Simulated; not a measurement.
A structure of (Ti,Al)C alloy cell AlTi3C4 (rock salt start) off equilibrium:

```xyz
16
Lattice="0.0000 4.3240 4.3240 4.3211 -0.0028 4.3268 4.3211 4.3268 -0.0028" Properties=species:S:1:pos:R:3 pbc="T T T"
Al     0.0000     0.0002     0.0000
Ti     2.1606     2.1635    -0.0015
Ti     2.1606    -0.0013     2.1634
Al     4.3212     2.1621     2.1621
Ti     0.0000     2.1621     2.1620
Ti     2.1605     4.3256     2.1606
Ti     2.1606     2.1607     4.3254
Ti     4.3212     4.3242     4.3239
C      2.1675     2.1619     2.1620
C      4.3212     4.3306     2.1659
C      4.3212     2.1658     4.3308
C      6.4886     4.3239     4.3241
C      2.1537     4.3239     4.3241
C      4.3212     6.4821     4.3174
C      4.3212     4.3171     6.4821
C      6.4748     6.4859     6.4860
```

The numbers are results of PBE (plane waves to 420 eV, PAW), not measurements. No spin–orbit coupling; the runs are not spin-polarised. Its k-point mesh 6×6×6, Fermi–Dirac width 0.05 eV.

### Question
What forces act on the atoms (eV/Å, in the order given), and what is the pressure?

### Answer
```
atom      Fx      Fy      Fz
----  ------  ------  ------
Al1    0.000  -0.002   0.000
Ti2    0.000  -0.002   0.001
Ti3    0.000  -0.002   0.000
Al4    0.000  -0.001   0.000
Ti5    0.000  -0.001   0.000
Ti6    0.000  -0.002   0.000
Ti7    0.000  -0.002   0.001
Ti8    0.000  -0.002   0.001
C9    -0.218   0.002   0.000
C10    0.000   0.052   0.051
C11    0.000   0.052   0.050
C12   -0.218   0.002  -0.001
C13    0.218   0.002  -0.001
C14    0.000  -0.049  -0.051
C15    0.000  -0.049  -0.051
C16    0.218   0.002   0.000
```

Pressure: -0.03 GPa.
